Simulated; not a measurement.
## C, point defects

Base system: a 28-atom supercell of C in the graphite type structure (space group P6_3/mmc, No. 194; a = 2.4581 Å, c = 6.5649 Å; layered, stacked along the Cartesian z axis) at its relaxed geometry.

One neutral defect a cell, atoms relaxed at fixed cell.

Calculations: Kohn–Sham DFT with the PBEsol-D3(BJ) functional, run with PAW and 420 eV plane waves, without spin polarisation (a vacancy in graphite can carry a magnetic moment, which was not tried here) or spin-orbit coupling, earlier PAW set.

```json
[
 {"change": "perfect supercell", "pressure": "0.0 GPa", "largest displacement of a host atom from its site in the perfect cell": "–"},
 {"change": "S on a C site", "pressure": "7.1 GPa", "largest displacement of a host atom from its site in the perfect cell": "1.53 Å"},
 {"change": "C vacancy", "pressure": "-4.7 GPa", "largest displacement of a host atom from its site in the perfect cell": "0.24 Å"},
 {"change": "C interstitial (started 1.75 Å from the nearest host atom)", "pressure": "3.9 GPa", "largest displacement of a host atom from its site in the perfect cell": "0.54 Å"}
]
```

With S and with the interstitial, whole layers also slid sideways, and the largest displacements include this slide; they don't measure the local distortion around the defect alone.

The cell is small, so the values are those of an ordered compound at a high defect concentration; dilute-limit values will differ.
